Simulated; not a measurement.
Step 8 of a relaxation of a melt-quenched model of amorphous Ti20O42Ge. It is a model cell: composition and starting density were chosen by hand, and all elements were melted together.

```xyz
63
Lattice="8.9526 0.2089 0.0488 0.2089 9.5502 -0.1386 0.0488 -0.1386 9.1204" Properties=species:S:1:pos:R:3 pbc="T T T"
Ti     3.1211     0.8077     0.8381
Ti     8.8355     2.0532     0.5288
Ti     1.0590     2.8116     4.9727
Ti     4.0942     4.0280     3.6401
Ti     0.3225     4.9469     7.8845
Ti     6.4440     0.3815     1.6989
Ti     7.2515     5.0075     3.8943
Ti     5.5878     3.5540     1.0249
Ti     0.4089     8.2670     0.0686
Ti     1.3822     7.5294     5.9653
Ti     7.5960     0.6695     6.9335
Ti     3.1221     3.5879     7.7037
Ti     6.1731     3.6912     6.7803
Ti     5.1721     6.9182     0.3469
Ti     1.7973     3.7542     1.3596
Ti     0.9206    -0.1052     3.0874
Ti     4.0704     0.6908     4.2173
Ti     2.4090     6.7268     2.6597
Ti     4.6549     8.7136     6.9972
Ti     7.0587     8.3218     4.2365
O      8.8089     1.6952     7.8253
O      2.3706     3.5690     4.0547
O      8.2407     9.6294     2.7678
O      5.5843     7.7584     5.2525
O      1.0235     8.4917     7.4823
O      3.8617     8.9095     8.6840
O      8.5364     3.9300     4.4470
O      2.6459     2.3620    -0.0435
O      1.4648     5.2749     2.3472
O      8.8399     6.5682     8.9105
O      2.4241     4.8846     8.6245
O      4.8774     1.3692     1.3178
O      6.2765     5.1934     5.4265
O      7.1297     2.3689     1.1922
O      1.6339     3.2764     6.6802
O      4.2199     4.4424     6.3220
O      2.9001     0.3170     2.7625
O      1.1579     0.3320     0.9532
O      0.7218     5.9177     6.2568
O      3.8875     5.8842     4.0427
O      1.7011     7.9694     4.0950
O      7.9589     9.6539     0.1272
O      6.0028     4.0615     2.9567
O      5.9716     5.2988     0.6801
O      7.5965     6.7739     3.5033
O      0.2969     3.7248     0.1788
O      3.6420     0.3350     5.9554
O      5.2262     6.7997     7.5796
O      6.0049    -0.0133     7.5180
O      4.5386     2.3639     4.3579
O      5.1194     3.1492     8.2996
O      3.1923     7.2636     6.2807
O      7.6389     4.3769     7.4893
O      1.1471     7.7425     1.7659
O      0.9547     2.3990     2.1130
O      1.0172     1.0500     4.5955
O      6.7867     2.1105     6.1054
O      3.6870     6.8114     1.3761
O      8.2644     8.8651     5.5252
O      3.8044     3.8166     1.8063
O      5.7024     0.0763     3.5606
O      6.1296     8.2176     1.1740
Ge     4.6187     6.1949     5.7642
```

The numbers are results of PBE, scalar-relativistic without spin-orbit coupling (plane waves to 420 eV, PAW), not measurements. Sampling: the zone centre alone; Fermi-Dirac width 0.02 eV; no spin polarisation.

**Question.** Predict the force on each atom.

**Answer.** 
```json
[
 {"atom": "Ti1", "Fx": "0.11", "Fy": "-0.03", "Fz": "0.09"},
 {"atom": "Ti2", "Fx": "0.11", "Fy": "-0.06", "Fz": "-0.08"},
 {"atom": "Ti3", "Fx": "-0.06", "Fy": "0.10", "Fz": "-0.03"},
 {"atom": "Ti4", "Fx": "-0.05", "Fy": "-0.16", "Fz": "0.06"},
 {"atom": "Ti5", "Fx": "0.05", "Fy": "-0.08", "Fz": "-0.07"},
 {"atom": "Ti6", "Fx": "-0.01", "Fy": "-0.03", "Fz": "0.06"},
 {"atom": "Ti7", "Fx": "0.04", "Fy": "0.05", "Fz": "0.05"},
 {"atom": "Ti8", "Fx": "0.19", "Fy": "-0.17", "Fz": "0.21"},
 {"atom": "Ti9", "Fx": "0.04", "Fy": "-0.19", "Fz": "-0.10"},
 {"atom": "Ti10", "Fx": "0.02", "Fy": "0.12", "Fz": "-0.10"},
 {"atom": "Ti11", "Fx": "-0.04", "Fy": "0.07", "Fz": "0.15"},
 {"atom": "Ti12", "Fx": "0.20", "Fy": "-0.19", "Fz": "0.01"},
 {"atom": "Ti13", "Fx": "-0.05", "Fy": "-0.17", "Fz": "0.00"},
 {"atom": "Ti14", "Fx": "0.23", "Fy": "-0.20", "Fz": "-0.03"},
 {"atom": "Ti15", "Fx": "0.15", "Fy": "0.31", "Fz": "-0.14"},
 {"atom": "Ti16", "Fx": "-0.11", "Fy": "0.35", "Fz": "-0.04"},
 {"atom": "Ti17", "Fx": "-0.02", "Fy": "0.02", "Fz": "-0.11"},
 {"atom": "Ti18", "Fx": "-0.08", "Fy": "0.14", "Fz": "0.14"},
 {"atom": "Ti19", "Fx": "-0.02", "Fy": "0.10", "Fz": "0.04"},
 {"atom": "Ti20", "Fx": "0.22", "Fy": "0.11", "Fz": "0.01"},
 {"atom": "O21", "Fx": "0.05", "Fy": "0.08", "Fz": "-0.02"},
 {"atom": "O22", "Fx": "-0.03", "Fy": "-0.03", "Fz": "0.00"},
 {"atom": "O23", "Fx": "-0.04", "Fy": "-0.07", "Fz": "0.10"},
 {"atom": "O24", "Fx": "-0.09", "Fy": "0.03", "Fz": "0.06"},
 {"atom": "O25", "Fx": "0.10", "Fy": "-0.09", "Fz": "0.11"},
 {"atom": "O26", "Fx": "-0.09", "Fy": "-0.02", "Fz": "-0.07"},
 {"atom": "O27", "Fx": "-0.06", "Fy": "-0.03", "Fz": "-0.03"},
 {"atom": "O28", "Fx": "0.00", "Fy": "-0.03", "Fz": "-0.07"},
 {"atom": "O29", "Fx": "-0.12", "Fy": "-0.21", "Fz": "0.07"},
 {"atom": "O30", "Fx": "-0.04", "Fy": "0.13", "Fz": "0.02"},
 {"atom": "O31", "Fx": "-0.24", "Fy": "0.01", "Fz": "0.05"},
 {"atom": "O32", "Fx": "-0.03", "Fy": "-0.03", "Fz": "-0.05"},
 {"atom": "O33", "Fx": "-0.10", "Fy": "0.02", "Fz": "-0.09"},
 {"atom": "O34", "Fx": "-0.10", "Fy": "0.09", "Fz": "-0.03"},
 {"atom": "O35", "Fx": "-0.16", "Fy": "0.02", "Fz": "-0.01"},
 {"atom": "O36", "Fx": "-0.01", "Fy": "-0.08", "Fz": "0.07"},
 {"atom": "O37", "Fx": "0.12", "Fy": "-0.10", "Fz": "0.15"},
 {"atom": "O38", "Fx": "-0.08", "Fy": "0.21", "Fz": "-0.21"},
 {"atom": "O39", "Fx": "-0.02", "Fy": "-0.07", "Fz": "0.00"},
 {"atom": "O40", "Fx": "0.07", "Fy": "-0.04", "Fz": "0.05"},
 {"atom": "O41", "Fx": "0.10", "Fy": "-0.18", "Fz": "0.02"},
 {"atom": "O42", "Fx": "-0.02", "Fy": "0.03", "Fz": "-0.09"},
 {"atom": "O43", "Fx": "0.04", "Fy": "-0.01", "Fz": "-0.12"},
 {"atom": "O44", "Fx": "-0.15", "Fy": "0.08", "Fz": "-0.12"},
 {"atom": "O45", "Fx": "-0.06", "Fy": "0.00", "Fz": "-0.07"},
 {"atom": "O46", "Fx": "-0.04", "Fy": "-0.11", "Fz": "0.10"},
 {"atom": "O47", "Fx": "0.11", "Fy": "-0.10", "Fz": "-0.02"},
 {"atom": "O48", "Fx": "-0.05", "Fy": "0.02", "Fz": "0.06"},
 {"atom": "O49", "Fx": "-0.16", "Fy": "-0.03", "Fz": "-0.12"},
 {"atom": "O50", "Fx": "0.21", "Fy": "0.18", "Fz": "0.09"},
 {"atom": "O51", "Fx": "0.01", "Fy": "0.06", "Fz": "-0.13"},
 {"atom": "O52", "Fx": "0.04", "Fy": "-0.05", "Fz": "0.00"},
 {"atom": "O53", "Fx": "0.05", "Fy": "0.15", "Fz": "0.04"},
 {"atom": "O54", "Fx": "0.22", "Fy": "0.11", "Fz": "-0.15"},
 {"atom": "O55", "Fx": "-0.07", "Fy": "-0.08", "Fz": "0.09"},
 {"atom": "O56", "Fx": "-0.01", "Fy": "-0.09", "Fz": "0.02"},
 {"atom": "O57", "Fx": "0.00", "Fy": "0.01", "Fz": "0.04"},
 {"atom": "O58", "Fx": "0.02", "Fy": "0.09", "Fz": "0.00"},
 {"atom": "O59", "Fx": "-0.11", "Fy": "0.02", "Fz": "0.02"},
 {"atom": "O60", "Fx": "-0.08", "Fy": "0.00", "Fz": "-0.03"},
 {"atom": "O61", "Fx": "-0.14", "Fy": "-0.15", "Fz": "0.17"},
 {"atom": "O62", "Fx": "-0.02", "Fy": "0.09", "Fz": "-0.09"},
 {"atom": "Ge63", "Fx": "0.07", "Fy": "0.10", "Fz": "0.07"}
]
```
(forces in eV/Å)
